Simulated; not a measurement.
**A computed series for hypothetical diamond Ta: response to strain**

The parent structure is Ta in the diamond structure (space group Fd-3m, No. 227; a = 6.005 Å; a hypothetical phase, not in the database extracts checked; relaxed with 0.1 eV smearing). Axes: x, y, z lie along the cube axes.

Strains are applied to the cell and any free atomic positions relax; under biaxial strain the out-of-plane vector relaxes too.

Method: PBEsol/PAW, no spin-orbit coupling.

Notes on the quantities. pressure: mean of the normal stresses, compression positive; energy relative to the base: free energy F.

| case | shortest interatomic distance | pressure | energy relative to the base | space group |
|---|---|---|---|---|
| base | 2.600 Å | 0.0 GPa | 0 meV/atom | Fd-3m (No. 227) |
| biaxial strain +4.03 %, plane normal [001], relaxed out of plane | 2.353 Å | 60.4 GPa | -0.921 eV/atom | I4_1/amd (No. 141) |
| isotropic strain +0.14 % | 2.604 Å | -0.3 GPa | +0.1 meV/atom | Fd-3m (No. 227) |
| isotropic strain +3.28 % | 2.686 Å | -6.2 GPa | +57 meV/atom | Fd-3m (No. 227) |
| isotropic strain +5.01 % | 2.731 Å | -8.6 GPa | +128 meV/atom | Fd-3m (No. 227) |
| tensor shear ε_xy = −1.05 % | 2.536 Å | -0.5 GPa | -10 meV/atom | Imma (No. 74) |
| tensor shear ε_xz = −2.28 % | 2.499 Å | -1.5 GPa | -42 meV/atom | Imma (No. 74) |

No phonon test of stability was made. The final runs are not spin-polarised. Under biaxial strain +4.03 %, plane normal [001], relaxed out of plane, tensor shear ε_xy = −1.05 % and tensor shear ε_xz = −2.28 % the cell ends below the base's energy or with stress of the wrong sign: the atoms slid into a distortion or the cell is elastically unstable, so the base is not a stable minimum at this level. In the biaxial case the cell collapsed along the normal, its height falling from 3.00 to 1.62 Å: that row is a different, much denser structure held at the strained in-plane lattice, not an elastic response of the diamond structure.
